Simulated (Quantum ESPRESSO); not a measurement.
**Sensitivity of a calculation on Rb (Im-3m, 1 atom in the cell) to its settings**

```yaml
crystal:
  lattice:
    - [-2.82500, 2.82500, 2.82500]
    - [2.82500, -2.82500, 2.82500]
    - [2.82500, 2.82500, -2.82500]
  atoms:
    - { symbol: Rb, position: [0.00000, 0.00000, 0.00000] }
```

Base run A: revPBE, PseudoDojo standard norm-conserving (PBE) pseudopotentials run with Quantum ESPRESSO, self-consistent single point.

Its settings: ecutwfc = 50 Ry; occupations = smearing; smearing = cold; degauss = 0.0073499 Ry; input_dft = revpbe; potentials = {Rb: Rb.upf}; K_POINTS = automatic 6 6 6 0 0 0; conv_thr = 1e-11 Ry; mixing_beta = 0.5.

The starting cell has typed, rounded lattice constants, without a prior relaxation at this level.

ΔF is the free energy per atom less that of run A. A dash stands where there is no value to compare (another energy zero or no entropy term, no result, no spin, no clean gap, or a mesh too coarse for one). Total energies depend on the potentials, the functional and any Hubbard or dispersion term, so they are compared only between runs that share all of them.

```tsv
run	change	ΔF (meV/atom)	pressure (GPa)	k-points
A	base	0.00	0.29	16
B	K_POINTS: automatic 6 6 6 0 0 0 → automatic 3 3 3 1 1 1	9.8	0.33	4
C	nosym: default → true	0.00	0.29	112
D	conv_thr: 1e-11 Ry → 7.3e-05 Ry	0.04	0.37	16
E	K_POINTS: automatic 6 6 6 0 0 0 → automatic 5 5 5 0 0 0	-19.2	0.25	10
F	vdw_corr: default → grimme-d3; dftd3_version: default → 3; dftd3_threebody: default → false [revPBE-D3(0)]	–	0.10	16
G	degauss: 0.0073499 Ry → 0.02205 Ry	-12.0	0.28	16
H	smearing: cold → gauss; degauss: 0.0073499 Ry → 0.0147 Ry	-17.8	0.29	16
I	ecutrho: default → 300 Ry	0.00	0.29	16
J	ecutwfc: 50 Ry → 60 Ry; pseudopotentials: {Rb: Rb.upf} → {Rb: Rb_ONCV_PBE-1.0.oncvpsp.upf}	–	0.29	16
K	mixing_beta: 0.5 → 0.2	0.00	0.29	16
L	mixing_mode: default → local-TF	0.00	0.29	16
M	input_dft: revpbe → vdw-df [vdW-DF]	–	-0.09	16
```

Run E against A: The free energy falls by 19.2 meV/atom and the pressure hardly changes (0.29 to 0.25 GPa).

Run J against A: The pressure stays at 0.29 GPa.

Run H against A: The free energy falls by 17.8 meV/atom and the pressure stays at 0.29 GPa. The 6×6×6 mesh is not converged for this metal: changing the mesh alone (runs B and E) moves the free energy by similar amounts, so the shifts in G and H are not those of smearing on a dense mesh.
